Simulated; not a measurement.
# Ga on the Si site in beta Si3N4

Computed with PBE, PAW (plane waves to 420 eV). Cell: 84 sites, 1×1×3; final energies on a 2×2×2 shifted mesh. Site at the start: the Si(1,4-fold) site. Charged cells carry a point-charge image correction with potential alignment at far atoms. Dielectric constants: PBE linear response of the host. Host gap at this level: 4.25 eV. Finite-size and sampling errors can reach tenths of an eV here. The semilocal functional narrows the gap, so deep levels can fall outside it. Spin–orbit coupling is left out. Each state is the lowest found from its start.

Formation energies E_f are given with the Fermi level at the valence-band maximum. Chemical conditions: N-rich (Δμ(Si) = -2.47 eV, Δμ(Ga) = -0.88 eV, bounded by wurtzite GaN; only phases computed here count, gases as isolated molecules at 0 K). Reference phases: Ga: alpha gallium, Si: silicon.

| charge | moment (μB) | largest move off a lattice site (Å) | image correction with alignment (eV) | E_f, N-rich (eV) |
|---|---|---|---|---|
| +1† | not spin-polarised | 0.15 | 0.12 | – |
| 0 | 1.0 | 0.15 | 0.00 | 1.98 |
| −1 | not spin-polarised | 0.15 | 0.17 | 2.09 |

† Not settled in this cell, so no level is given: charge +1: a level filled in part, no spin-polarised start tried, level within 0.1 eV of a band edge or past it.

Transition levels above the valence-band maximum: ε(0/−1) = 0.12 eV. With a charge missing or unsettled, these needn't be thermodynamic levels.

Flagged in the runs: a doubtful potential alignment, a host whose relaxation on this sampling wasn't shown to rest, a strain field that reaches the edge of the cell.

All states together cost about 40 core-minutes (a rough figure).
